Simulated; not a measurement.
The optimised geometry of a cell with a dislocation dipole in InP (zinc blende) follows.

```
CELL_PARAMETERS angstrom
     29.19792     0.00000     0.00000
     13.99067    20.64605    -1.05359
      0.00000     0.00000     4.21436
ATOMIC_POSITIONS crystal
  In 0.11827 0.01347 0.49075
  P  0.05921 0.13662 0.54264
  In 0.12403 0.17626 0.53831
  P  0.06423 0.30028 0.57825
  In 0.99047 0.01452 0.04571
  P  0.93345 0.13744 0.07369
  In 0.99804 0.17722 0.05695
  P  0.93865 0.30072 0.10126
  In 0.00282 0.34119 0.08989
  P  0.94290 0.46507 0.11799
  In 0.87722 0.34118 0.61497
  P  0.81810 0.46468 0.66131
  In 0.36893 0.00641 0.46935
  P  0.31031 0.13161 0.52492
  In 0.37563 0.17094 0.55561
  P  0.31537 0.29704 0.58383
  In 0.24339 0.00877 0.97031
  P  0.18501 0.13333 0.02536
  In 0.24921 0.17425 0.03605
  P  0.18948 0.29935 0.07282
  In 0.25366 0.33998 0.09218
  P  0.19324 0.46592 0.11236
  In 0.12800 0.34127 0.58296
  P  0.06760 0.46601 0.60667
  In 0.13122 0.50694 0.61938
  P  0.06969 0.63246 0.62544
  In 0.13337 0.67314 0.64276
  P  0.06304 0.79875 0.60238
  In 0.00573 0.50697 0.11564
  P  0.94429 0.63149 0.12207
  In 0.00701 0.67296 0.12966
  P  0.94005 0.79750 0.09819
  In 0.99813 0.84381 0.10465
  P  0.93288 0.96728 0.07292
  In 0.87708 0.84004 0.60234
  P  0.81020 0.96429 0.57702
  In 0.62358 0.00075 0.55972
  P  0.56263 0.12727 0.57770
  In 0.62462 0.17080 0.60156
  P  0.56501 0.29628 0.62567
  In 0.49765 0.00070 0.00682
  P  0.43737 0.12743 0.04726
  In 0.50046 0.16968 0.08388
  P  0.44034 0.29603 0.10414
  In 0.50337 0.33813 0.13481
  P  0.44413 0.46380 0.17058
  In 0.37846 0.33902 0.61143
  P  0.31837 0.46543 0.63119
  In 0.38274 0.50569 0.68049
  P  0.32376 0.63172 0.73023
  In 0.38847 0.67260 0.76064
  P  0.33473 0.79769 0.85297
  In 0.25640 0.50795 0.13691
  P  0.19599 0.63506 0.14440
  In 0.26229 0.67234 0.24063
  P  0.21091 0.79847 0.35001
  In 0.23215 0.84420 0.86959
  P  0.17883 0.96791 0.97369
  In 0.11043 0.85408 0.49055
  P  0.05273 0.97534 0.53283
  In 0.87029 0.00886 0.58080
  P  0.81056 0.13306 0.59426
  In 0.87185 0.17696 0.58618
  P  0.81314 0.30055 0.62150
  In 0.74738 0.00518 0.08233
  P  0.68669 0.13024 0.09381
  In 0.74854 0.17351 0.10401
  P  0.68923 0.29801 0.13150
  In 0.75170 0.34077 0.13393
  P  0.69301 0.46465 0.17765
  In 0.62767 0.33891 0.64215
  P  0.56883 0.46375 0.68237
  In 0.63186 0.50612 0.69095
  P  0.57338 0.63029 0.74583
  In 0.63579 0.67370 0.75067
  P  0.58267 0.79538 0.90033
  In 0.50767 0.50551 0.19406
  P  0.44932 0.63061 0.24778
  In 0.51272 0.67319 0.26108
  P  0.45794 0.79777 0.34353
  In 0.48151 0.83851 0.85755
  P  0.42999 0.96357 0.95800
  In 0.35600 0.84109 0.36930
  P  0.30397 0.96561 0.45688
  In 0.88128 0.50618 0.62902
  P  0.82053 0.62966 0.64618
  In 0.88186 0.67266 0.62908
  P  0.81663 0.79675 0.60230
  In 0.75666 0.50597 0.17673
  P  0.69745 0.62913 0.23188
  In 0.75816 0.67342 0.15905
  P  0.69436 0.79247 0.03111
  In 0.75387 0.83579 0.10732
  P  0.68664 0.96080 0.05959
  In 0.61898 0.83166 0.46222
  P  0.55982 0.95907 0.50208
```

k-points: Γ-centred 1×1×5 mesh; occupations: Fermi-Dirac, 0.050 eV; spin polarisation not allowed. No spin-orbit coupling.

### Question
What energy per length of line does the program with PBE give over the perfect cell, and how are the core atoms bonded?

### Answer

* **energy over the perfect cell per length of line (core and elastic energy of this array, and the fault between the partials)**: 0.316 eV/Å
* **number of neighbours within 3.070 Å**: 3 for 1 atom, 4 for 94 atoms, 5 for 1 atom
* **mean In-P distance (least to greatest)**: 2.585 Å (2.498 to 3.055)
* **Kohn-Sham gap of the cell on its k-mesh**: 0.28 eV
* **weight of the highest filled level on the atoms near the cores**: 0.56
* **weight of the lowest empty level on the atoms near the cores**: 0.52
